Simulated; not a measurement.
# HfOs: response to strain

The parent structure is HfOs in the CsCl type structure (space group Pm-3m, No. 221; a = 3.224 Å; relaxed with 0.1 eV smearing). Axes: x, y, z lie along the cube axes.

Strains are applied to the cell and any free atomic positions relax.

All numbers come from DFT with PBEsol, PAW potentials and a 420 eV plane-wave cutoff, no SOC.

Notes on the quantities. energy relative to the base: free energy F.

```json
[
 {"change": "base", "energy relative to the base": "0 meV/atom", "pressure": "0.0 GPa", "space group": "Pm-3m (No. 221)", "shortest interatomic distance": "2.792 Å"},
 {"change": "isotropic strain +1.13 %", "energy relative to the base": "+14 meV/atom", "pressure": "-7.5 GPa", "space group": "Pm-3m (No. 221)", "shortest interatomic distance": "2.824 Å"},
 {"change": "isotropic strain +2.82 %", "energy relative to the base": "+82 meV/atom", "pressure": "-16.7 GPa", "space group": "Pm-3m (No. 221)", "shortest interatomic distance": "2.871 Å"},
 {"change": "uniaxial strain ε_yy = +5.74 %", "energy relative to the base": "+65 meV/atom", "pressure": "-11.6 GPa", "space group": "P4/mmm (No. 123)", "shortest interatomic distance": "2.847 Å"},
 {"change": "uniaxial strain ε_zz = +3.06 %", "energy relative to the base": "+20 meV/atom", "pressure": "-6.7 GPa", "space group": "P4/mmm (No. 123)", "shortest interatomic distance": "2.821 Å"},
 {"change": "tensor shear ε_xz = +0.92 %", "energy relative to the base": "___", "pressure": "0.1 GPa", "space group": "Cmmm (No. 65)", "shortest interatomic distance": "___"},
 {"change": "tensor shear ε_xy = +3.81 %", "energy relative to the base": "+35 meV/atom", "pressure": "1.2 GPa", "space group": "Cmmm (No. 65)", "shortest interatomic distance": "2.722 Å"}
]
```

Problem. Some entries are withheld; estimate them.

Solution. 
- tensor shear ε_xz = +0.92 %, energy relative to the base: +2.0 meV/atom
- tensor shear ε_xz = +0.92 %, shortest interatomic distance: 2.775 Å

Stability against distortions was not tested. All final runs are without spin polarisation.
